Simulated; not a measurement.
Start of a relaxation of (Ga,In)As alloy cell Ga5In3As8 (zinc blende start), prepared with a machine-learned potential:

```
CELL_PARAMETERS angstrom
      0.00000     5.92650     5.92636
      5.92650     0.00000     5.92636
      5.92650     5.92650     0.00000
ATOMIC_POSITIONS crystal
  In 0.99786 0.99786 0.00214
  In 0.00000 0.00000 0.50000
  Ga 0.99806 0.50194 0.00194
  Ga 0.99806 0.50194 0.49806
  Ga 0.50194 0.99806 0.00194
  Ga 0.50194 0.99806 0.49806
  Ga 0.50000 0.50000 0.00000
  In 0.50214 0.50214 0.49786
  As 0.13704 0.13704 0.11274
  As 0.13704 0.13704 0.61317
  As 0.13096 0.60854 0.13025
  As 0.11317 0.61274 0.63705
  As 0.60854 0.13096 0.13025
  As 0.61274 0.11317 0.63705
  As 0.63025 0.63025 0.10854
  As 0.63025 0.63025 0.63096
```

Method: PBE (plane waves to 420 eV, PAW). No spin–orbit coupling. Its k-point mesh 4×4×4, Fermi–Dirac width 0.01 eV.

Held fixed: nothing of the cell; free forces relaxed under 0.03 eV/Å.

Problem. What does it relax into, and how much energy is released?

Solution. The energy falls by 0.039 eV, and the end has space group I-4m2, which the start had and the run cannot lower.

```
CELL_PARAMETERS angstrom
      0.00000     5.90804     5.93192
      5.90804     0.00000     5.93192
      5.90804     5.90804     0.00000
ATOMIC_POSITIONS crystal
  In 0.00005 0.00005 0.99995
  In 0.00000 0.00000 0.50000
  Ga 0.99968 0.50032 0.00032
  Ga 0.99968 0.50032 0.49968
  Ga 0.50032 0.99968 0.00032
  Ga 0.50032 0.99968 0.49968
  Ga 0.50000 0.50000 0.00000
  In 0.49995 0.49995 0.50005
  As 0.13506 0.13506 0.11509
  As 0.13506 0.13506 0.61480
  As 0.12938 0.61153 0.12954
  As 0.11480 0.61509 0.63506
  As 0.61153 0.12938 0.12954
  As 0.61509 0.11480 0.63506
  As 0.62954 0.62954 0.11153
  As 0.62954 0.62954 0.62938
```
